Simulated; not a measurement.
Start of a relaxation of cubic SrTiO3 (0 0 1) on zinc-blende GaAs (0 0 1) (film strained to the substrate, started from cuts of the bulks and a machine-learned relaxation; slabs As5Ga6 and Sr3Ti3O9, which can lie off the formulas), prepared with a machine-learned potential:

```
CELL_PARAMETERS angstrom
      4.06279     0.00000     0.07351
      0.00000     4.06279    -0.02565
     -1.16927    -0.86105    28.03759
ATOMIC_POSITIONS crystal
  As 0.13994 0.50824 0.08099
  As 0.12368 0.55218 0.29198
  As 0.62098 0.03593 0.18699
  As 0.16789 0.62579 0.49986
  As 0.65004 0.07831 0.39572
  Ga 0.11268 0.02580 0.13669
  Ga 0.64716 0.35093 0.03401
  Ga 0.14315 0.06645 0.34434
  Ga 0.61357 0.55078 0.23972
  Ga 0.05827 0.14076 0.54610
  Ga 0.66308 0.58827 0.44570
  Sr 0.13404 0.80332 0.68384
  Ti 0.62944 0.29001 0.61924
  O  0.13207 0.23808 0.61518
  O  0.62878 0.73090 0.62247
  O  0.64531 0.25197 0.68651
  Sr 0.14393 0.82503 0.82284
  Ti 0.63255 0.31621 0.75546
  O  0.16118 0.28564 0.75551
  O  0.65378 0.77560 0.75602
  O  0.67222 0.29430 0.82468
  Sr 0.15543 0.84390 0.95734
  Ti 0.65147 0.33450 0.89372
  O  0.17954 0.32228 0.89335
  O  0.66885 0.81701 0.89345
  O  0.69860 0.33889 0.96466
```

The numbers are results of PBE (plane waves to 420 eV, PAW), not measurements. No spin–orbit coupling; the runs are not spin-polarised. Its k-point mesh 6×6×1, Fermi–Dirac width 0.05 eV.

Held fixed: cell quantities a, b, gamma; free forces relaxed under 0.04 eV/Å.

**Question.** What does it relax into, and how much energy is released?

**Answer.** The energy falls by 0.648 eV, and the end has space group P1.

```
CELL_PARAMETERS angstrom
      4.06154     0.00020     0.12483
     -0.00046     4.06287    -0.00671
     -0.80904    -0.73224    27.71781
ATOMIC_POSITIONS crystal
  As 0.15747 0.60805 0.07386
  As 0.15332 0.64055 0.28648
  As 0.65542 0.11823 0.18274
  As 0.16161 0.67331 0.49512
  As 0.64918 0.16033 0.39012
  Ga 0.15593 0.12054 0.13113
  Ga 0.65847 0.27860 0.04136
  Ga 0.15014 0.15052 0.33877
  Ga 0.65411 0.62791 0.23519
  Ga 0.96077 0.17930 0.53972
  Ga 0.66539 0.67039 0.44234
  Sr 0.11680 0.76266 0.68151
  Ti 0.60590 0.26743 0.61931
  O  0.15240 0.21914 0.61733
  O  0.63515 0.70773 0.62265
  O  0.66520 0.21843 0.68952
  Sr 0.12952 0.77358 0.82363
  Ti 0.62291 0.27140 0.75653
  O  0.16677 0.23736 0.76003
  O  0.65676 0.72812 0.76044
  O  0.67133 0.23961 0.83016
  Sr 0.14051 0.77913 0.96015
  Ti 0.63122 0.28315 0.89685
  O  0.17205 0.25907 0.90000
  O  0.66002 0.75032 0.90009
  O  0.67930 0.26621 0.97133
```
